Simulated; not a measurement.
Starting structure for Ag on a Pd site (surface) in a 3x3 cell of the 1x1 (111) surface of fcc Pd.

```xyz
36
Lattice="8.3658 0.0000 0.0000 -4.1829 7.2450 0.0000 0.0000 0.0000 26.0000" Properties=species:S:1:pos:R:3 pbc="T T T"
Pd     0.0000     1.6100     9.5922
Pd    -1.3943     4.0250     9.5922
Pd    -2.7886     6.4400     9.5922
Pd     2.7886     1.6100     9.5922
Pd     1.3943     4.0250     9.5922
Pd     0.0000     6.4400     9.5922
Pd     5.5772     1.6100     9.5922
Pd     4.1829     4.0250     9.5922
Pd     2.7886     6.4400     9.5922
Pd     1.3943     0.8050    11.8697
Pd     0.0000     3.2200    11.8697
Pd    -1.3943     5.6350    11.8697
Pd     4.1829     0.8050    11.8697
Pd     2.7886     3.2200    11.8697
Pd     1.3943     5.6350    11.8697
Pd     6.9715     0.8050    11.8697
Pd     5.5772     3.2200    11.8697
Pd     4.1829     5.6350    11.8697
Pd     0.0000     0.0000    14.1303
Pd    -1.3943     2.4150    14.1303
Pd    -2.7886     4.8300    14.1303
Pd     2.7886     0.0000    14.1303
Pd     1.3943     2.4150    14.1303
Pd     0.0000     4.8300    14.1303
Pd     5.5772     0.0000    14.1303
Pd     4.1829     2.4150    14.1303
Pd     2.7886     4.8300    14.1303
Ag     0.0000     1.6100    16.4078
Pd    -1.3943     4.0250    16.4078
Pd    -2.7886     6.4400    16.4078
Pd     2.7886     1.6100    16.4078
Pd     1.3943     4.0250    16.4078
Pd     0.0000     6.4400    16.4078
Pd     5.5772     1.6100    16.4078
Pd     4.1829     4.0250    16.4078
Pd     2.7886     6.4400    16.4078
```

Computed with PBE (plane waves to 420 eV, PAW).

Slab: 36 atoms, 6.8 Å thick at the start (thin: gaps and levels are the slab's own); k 4x4x1, smearing 0.1 eV, dipole-corrected; 9 atoms held, the rest relaxed; held to the start's symmetry, so lower structures may exist; no spin, no spin-orbit, no U. Held atoms (counted from 1): 1, 2, 3, 4, 5, 6, 7, 8, 9.

Problem. Which atoms move most when this structure relaxes, how far, and what energy is gained?

Solution. the energy falls by 0.059 eV. Moves over a fifth of the largest (Å, atoms counted from 1):

```
atom    Δx    Δy    Δz
----  ----  ----  ----
Ag28  0.00  0.00  0.18
```

Path of the relaxation:

```csv
step,E − E_final (eV),largest force component (eV/Å)
1,0.059,0.614
2,0.005,0.091
3,0.000,0.012
```
